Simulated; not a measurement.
## BaYAgTe$_{3}$ (space group Cmcm, No. 63)

BaYAgTe3 is modelled in the orthorhombic space group Cmcm (No. 63), Pearson symbol oS24. Cell: a = 4.449 Å, b = 14.793 Å, c = 11.276 Å, α = β = γ = 90.00°. Ba on 4c is coordinated by 6 Te at 3.417–3.514 Å and 2 Te at 3.797 Å. Y on 4a sees 6 Te at 3.061–3.097 Å (octahedral). Ag on 4c is surrounded by 4 Te at 2.766–2.775 Å. Te1 on 8f has 1 Ag at 2.766 Å and 2 Y at 3.097 Å and 2 Ba at 3.514 Å and 1 Ba at 3.797 Å. Te2 on 4c is surrounded by 2 Ag at 2.775 Å and 2 Y at 3.061 Å and 2 Ba at 3.417 Å. (Neighbours: up to the widest gap in distance over summed covalent radii, below 1.35, at either atom; cation-cation and far metal-metal contacts left out.)
(The calculation used a cell of 12 atoms; values per cell refer to that cell.)

Computed with PBEsol, no spin-orbit coupling. k-mesh 6×6×3 (Γ-centred); smearing 0.05 eV (Fermi–Dirac).

```yaml
volume_per_atom: 30.92 Å³
density: 6.42 g/cm³
band_gap: 0.58 eV, indirect, Γ → Y
electron_mass: 0.32 mₑ along a, 1.6 mₑ along b, 0.89 mₑ along c
hole_mass: 0.13 mₑ along a, 0.56 mₑ along b, 0.64 mₑ along c
total_energy: -6315.355 eV/atom (σ→0; compares only within this code and set-up)
```

With Te present, leaving out spin-orbit coupling can change the band edges. Masses are band curvatures over ±0.01 Å⁻¹ around the edge. Stability against distortions was not tested.
